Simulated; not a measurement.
Step 2 of the relaxation of C on the Si site in 2H silicon carbide, charge 0: positions (Å) and forces (eV/Å). Level of theory: PBE, PAW (plane waves to 420 eV). 2×2×2 shifted k-points, no spin polarisation. The relaxation began from host sites, with small random moves. Other starts of this defect can end lower.

```
96
Lattice="9.2765 0.0000 0.0000 0.0000 10.7116 0.0000 0.0000 0.0000 10.1479" Properties=species:S:1:pos:R:3:forces:R:3 pbc="T T T"
C     -0.0344     1.7828     0.0070    0.4797    0.2498   -0.0104
Si    -0.0065     3.5170     2.4671    0.2780    1.4737    0.7057
Si     1.5439     0.9103     2.5098    0.0604   -0.2037   -0.4963
Si     1.5363     4.4600     0.0207    0.4477   -0.9292   -0.3283
C     -0.0116     1.8170     1.7799    0.2076   -1.3846   -1.5781
C      0.0058     3.5586     4.4131    0.0188   -0.2267   -0.2425
C      1.5503     0.8930     4.4105   -0.2600   -0.0121    0.2438
C      1.5519     4.4694     1.8951    0.0364   -0.4453    0.3693
Si     0.0040     1.7833     5.0551   -0.0628   -0.0141    0.2097
Si     0.0048     3.5402     7.6514   -0.1359    0.0579   -0.4640
Si     1.5454     0.9122     7.6539   -0.7599   -0.1327   -0.2889
Si     1.5405     4.4527     5.0723    0.0932   -0.0406   -0.0473
C     -0.0036     1.7892     6.9754    0.2786   -0.1720   -0.0918
C     -0.0119     3.4734     9.5581    0.4223   -1.7087    0.4878
C      1.4437     0.9624     9.5622   -1.0602    0.6136    0.6098
C      1.5435     4.4461     6.9916   -0.1042    0.0593   -0.0239
Si     0.0053     7.1464    -0.0096    0.0707   -0.4294    0.2388
Si     0.0030     8.9257     2.5407    0.0934    0.1156   -0.0213
Si     1.5502     6.2347     2.5298   -0.0173    0.2158    0.1650
Si     1.5369     9.8623     0.0246   -0.4717   -0.2819   -0.5063
C      0.0123     7.1438     1.9003   -0.0990    0.0306    0.0768
C      0.0048     8.9289     4.4533    0.0284   -0.1021   -0.0703
C      1.5516     6.2409     4.4447   -0.0349   -0.0084   -0.0194
C      1.5487     9.8125     1.8851    0.0064    0.2672    0.8027
Si     0.0049     7.1380     5.0744    0.0987    0.0451    0.0404
Si     0.0116     8.9265     7.6199   -0.0718    0.0770   -0.1399
Si     1.5472     6.2307     7.6147   -0.0224    0.1057   -0.0438
Si     1.5478     9.8218     5.0818    0.0345    0.0655   -0.1187
C      0.0079     7.1455     6.9814   -0.0270   -0.1587    0.0448
C      0.0202     8.9001     9.5155   -0.2667    0.8028    0.1162
C      1.5463     6.2140     9.5237   -0.0764    0.4905   -0.1815
C      1.5488     9.8373     6.9936    0.0473   -0.0778    0.0085
Si     3.0925     1.8163    -0.0045   -0.4085   -0.5488    0.3870
Si     3.1118     3.5651     2.5388   -0.2347    0.2748   -0.0391
Si     4.6381     0.8863     2.5382    0.2287    0.1485   -0.2348
Si     4.6570     4.4582    -0.0017   -0.3083    0.0810    0.0070
C      3.1112     1.7982     1.8993   -0.1781   -0.1850    0.0712
C      3.0953     3.5608     4.4511    0.0090    0.0607   -0.0592
C      4.6363     0.8866     4.4380    0.0394    0.0320    0.1776
C      4.6528     4.4712     1.9031   -0.0414   -0.1671    0.0815
Si     3.0837     1.7727     5.0761    0.1220    0.1171   -0.0159
Si     3.0922     3.5651     7.6165    0.1186   -0.0630   -0.0549
Si     4.6383     0.8931     7.6145    0.0215   -0.0091   -0.0629
Si     4.6455     4.4553     5.0691   -0.0659    0.0730    0.0225
C      3.0691     1.7698     6.9959    0.5062    0.2462   -0.1905
C      3.1117     3.5418     9.5181   -0.3160    1.1564   -0.0556
C      4.6356     0.8991     9.5224    0.2685   -0.1726   -0.1585
C      4.6427     4.4605     6.9777   -0.0508   -0.0957   -0.0387
Si     3.0914     7.1523    -0.0021   -0.0315   -0.2643    0.0995
Si     3.0945     8.9154     2.5388   -0.0291    0.2128   -0.1061
Si     4.6449     6.2490     2.5396    0.1214    0.0655   -0.1044
Si     4.6322     9.8242    -0.0034    0.1497   -0.0019    0.0857
C      3.0966     7.1361     1.9056    0.0105   -0.0123    0.0054
C      3.0958     8.9255     4.4445   -0.1215   -0.1010    0.0951
C      4.6435     6.2481     4.4431   -0.0040   -0.0524    0.0893
C      4.6398     9.8193     1.9013   -0.0339   -0.1208    0.1522
Si     3.0934     7.1343     5.0812    0.0280    0.0489   -0.0746
Si     3.0862     8.9257     7.6208    0.0691    0.0840   -0.0844
Si     4.6426     6.2405     7.6128    0.0673    0.1134    0.0117
Si     4.6342     9.8164     5.0804    0.1789   -0.0149   -0.0102
C      3.0948     7.1321     6.9900   -0.0466    0.0931    0.0050
C      3.0688     8.9496     9.5316    0.2262   -0.0240   -0.2382
C      4.6468     6.2559     9.5170   -0.0360    0.0193    0.0353
C      4.6377     9.8224     6.9883    0.0249   -0.1934    0.0211
Si     6.2349     1.7892    -0.0083   -0.9620    0.2686    0.2864
Si     6.1916     3.5578     2.5260    0.0986    0.1529    0.0033
Si     7.7396     0.8819     2.4742    0.0789    0.7046    0.6985
Si     7.7656     4.4197     0.0152   -0.9593    0.2194   -0.2626
C      6.2033     1.7810     1.8896   -0.4439   -0.0585    0.1629
C      6.1869     3.5633     4.4327    0.1031    0.0404    0.0890
C      7.7382     0.8866     4.4157    0.1364    0.1594   -0.1402
C      7.7406     4.4511     1.8932   -0.1532    0.2530    0.3591
Si     6.1938     1.7774     5.0599   -0.0173   -0.0370   -0.0673
Si     6.1918     3.5662     7.5897   -0.0112   -0.0806    0.3316
Si     7.7472     0.9002     7.6093    0.1359    0.2148    0.3281
Si     7.7479     4.4523     5.0593   -0.1399   -0.0095    0.0169
C      6.1975     1.7703     6.9672   -0.2270    0.1715    0.1627
C      6.1722     3.5580     9.5158    0.6599    0.2270   -0.2504
C      7.7920     0.9436     9.5616    2.0058    0.5886   -0.0667
C      7.7436     4.4555     6.9756    0.1006   -0.0612    0.0754
Si     6.2080     7.1360    -0.0049   -0.1550    0.0580    0.1524
Si     6.1839     8.9267     2.5465    0.1977    0.1925   -0.0933
Si     7.7422     6.2576     2.5367    0.0509   -0.3697   -0.1010
Si     7.7437     9.8420    -0.0074    0.5010   -0.2861    0.4200
C      6.2000     7.1482     1.9048   -0.1259   -0.0633    0.0481
C      6.1929     8.9221     4.4585   -0.1213    0.0922   -0.0970
C      7.7444     6.2443     4.4444   -0.1928    0.0150   -0.0190
C      7.7442     9.8478     1.9249   -0.1733   -1.0530   -0.6220
Si     6.1885     7.1401     5.0805    0.1164   -0.1081    0.0055
Si     6.1952     8.9260     7.6162   -0.0907    0.1560   -0.0349
Si     7.7398     6.2347     7.6113    0.0331    0.1093    0.0440
Si     7.7379     9.8265     5.0801   -0.0165   -0.0259   -0.0777
C      6.1928     7.1396     6.9923   -0.0112   -0.0397   -0.0992
C      6.2018     8.9417     9.5289   -0.1494   -0.0330   -0.2158
C      7.7452     6.2244     9.5278    0.1862   -0.1135   -0.2336
C      7.7381     9.8408     6.9943    0.0250   -0.4265   -0.0682
```

The cell's energy here lies 0.72 eV above the relaxed end, reached after 6 steps.
